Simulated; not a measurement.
Start of a relaxation of (SrHfO3)4/(NaNbO3)4 cubic perovskite (001) superlattice on NaNbO3 (SrHfO3 and NaNbO3 held in this type, which need not be the stable form; untilted, as the cell's symmetry holds it, where a distortion can lie lower):

```
CELL_PARAMETERS angstrom
      3.97622     0.00000     0.00000
      0.00000     3.97622     0.00000
      0.00000     0.00000    32.68628
ATOMIC_POSITIONS crystal
  Sr 0.00000 0.00000 0.00000
  O  0.50000 0.50000 0.00000
  Hf 0.50000 0.50000 0.06418
  O  0.50000 0.00000 0.06418
  O  0.00000 0.50000 0.06418
  Sr 0.00000 0.00000 0.12835
  O  0.50000 0.50000 0.12835
  Hf 0.50000 0.50000 0.19253
  O  0.50000 0.00000 0.19253
  O  0.00000 0.50000 0.19253
  Sr 0.00000 0.00000 0.25670
  O  0.50000 0.50000 0.25670
  Hf 0.50000 0.50000 0.32088
  O  0.50000 0.00000 0.32088
  O  0.00000 0.50000 0.32088
  Sr 0.00000 0.00000 0.38506
  O  0.50000 0.50000 0.38506
  Hf 0.50000 0.50000 0.44923
  O  0.50000 0.00000 0.44923
  O  0.00000 0.50000 0.44923
  Na 0.00000 0.00000 0.51173
  O  0.50000 0.50000 0.51173
  Nb 0.50000 0.50000 0.57256
  O  0.50000 0.00000 0.57256
  O  0.00000 0.50000 0.57256
  Na 0.00000 0.00000 0.63338
  O  0.50000 0.50000 0.63338
  Nb 0.50000 0.50000 0.69420
  O  0.50000 0.00000 0.69420
  O  0.00000 0.50000 0.69420
  Na 0.00000 0.00000 0.75503
  O  0.50000 0.50000 0.75503
  Nb 0.50000 0.50000 0.81585
  O  0.50000 0.00000 0.81585
  O  0.00000 0.50000 0.81585
  Na 0.00000 0.00000 0.87668
  O  0.50000 0.50000 0.87668
  Nb 0.50000 0.50000 0.93750
  O  0.50000 0.00000 0.93750
  O  0.00000 0.50000 0.93750
```

These are PBE (plane waves to 420 eV, PAW) values and carry that method's errors. No spin–orbit coupling; the runs are not spin-polarised. Its k-point mesh 9×9×1, Fermi–Dirac width 0.05 eV.

Held fixed: cell quantities a, b, angles; free forces relaxed under 0.02 eV/Å.

What does it relax into, and how much energy is released?

The energy falls by 1.948 eV, and the end has space group P4mm, which the start had and the run cannot lower.

```
CELL_PARAMETERS angstrom
      3.97622     0.00000     0.00000
      0.00000     3.97622     0.00000
      0.00000     0.00000    34.17968
ATOMIC_POSITIONS crystal
  Sr 0.00000 0.00000 0.99999
  O  0.50000 0.50000 0.98757
  Hf 0.50000 0.50000 0.06169
  O  0.50000 0.00000 0.04820
  O  0.00000 0.50000 0.04820
  Sr 0.00000 0.00000 0.13524
  O  0.50000 0.50000 0.11915
  Hf 0.50000 0.50000 0.19550
  O  0.50000 0.00000 0.18245
  O  0.00000 0.50000 0.18245
  Sr 0.00000 0.00000 0.26904
  O  0.50000 0.50000 0.25294
  Hf 0.50000 0.50000 0.32933
  O  0.50000 0.00000 0.31627
  O  0.00000 0.50000 0.31627
  Sr 0.00000 0.00000 0.40246
  O  0.50000 0.50000 0.38674
  Hf 0.50000 0.50000 0.46234
  O  0.50000 0.00000 0.44913
  O  0.00000 0.50000 0.44913
  Na 0.00000 0.00000 0.53067
  O  0.50000 0.50000 0.52033
  Nb 0.50000 0.50000 0.58081
  O  0.50000 0.00000 0.57843
  O  0.00000 0.50000 0.57843
  Na 0.00000 0.00000 0.64171
  O  0.50000 0.50000 0.63698
  Nb 0.50000 0.50000 0.69787
  O  0.50000 0.00000 0.69491
  O  0.00000 0.50000 0.69491
  Na 0.00000 0.00000 0.75742
  O  0.50000 0.50000 0.75382
  Nb 0.50000 0.50000 0.81490
  O  0.50000 0.00000 0.81186
  O  0.00000 0.50000 0.81186
  Na 0.00000 0.00000 0.87320
  O  0.50000 0.50000 0.87074
  Nb 0.50000 0.50000 0.93243
  O  0.50000 0.00000 0.92965
  O  0.00000 0.50000 0.92965
```
